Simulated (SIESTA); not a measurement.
Band structure of ZrSe₂ (P-3m1, 3 atoms in the cell).

```
CELL_PARAMETERS angstrom
      3.74293     0.00000     0.00000
     -1.87146     3.24147     0.00000
      0.00000     0.00000     6.28535
ATOMIC_POSITIONS crystal
  Zr 0.00000 0.00000 0.00000
  Se 0.66667 0.33333 0.75588
  Se 0.33333 0.66667 0.24412
```

Method of the run: SIESTA with GGA PBE, numerical atomic orbitals DZP, PseudoDojo PBE standard norm-conserving potentials (rewritten from UPF to PSML).

Settings: XC.functional = GGA; XC.authors = PBE; potentials = PseudoDojo PBE standard; PAO.BasisSize = DZP; PAO.EnergyShift = 0.01 Ry; MeshCutoff = 300 Ry; kgrid.MonkhorstPack = 8 8 4; OccupationFunction = FD; ElectronicTemperature = 0.05 eV; MaxSCFIterations = 150; SCF.Mixer.Method = Pulay; SCF.Mixer.Weight = 0.25; SCF.Mixer.History = 8; SCF.DM.Tolerance = 1.0E-05.

The starting cell comes from a database of computed structures (which also holds hypothetical and non-ambient phases and stackings), without a prior relaxation at this level. Its lattice was rescaled by a random factor within 2.5 % of one. Values carry the incompleteness of an atom-centred basis.

### Question
Predict the gap along the standard path and the places of the band edges.

### Answer
The gap along the path is 0.29 eV, from Γ to L; the smallest direct gap on it is 0.95 eV.

Levels in eV from the top of the valence band on the path, bands 19 to 23:
| point | 19 | 20 | 21 | 22 | 23 |
|---|---|---|---|---|---|
| Γ | -2.96 | -0.13 | 0.00 | 0.00 | 0.95 |
| M | -2.84 | -2.77 | -2.13 | -1.36 | 0.55 |
| K | -3.82 | -2.42 | -2.42 | -1.94 | 1.68 |
| A | -2.92 | -2.08 | -0.13 | -0.13 | 0.94 |
| L | -2.89 | -2.74 | -1.11 | -1.09 | 0.29 |
| H | -3.58 | -2.43 | -2.16 | -2.16 | 1.71 |

Higher empty bands are left out: an atom-centred basis made for the valence describes them poorly.
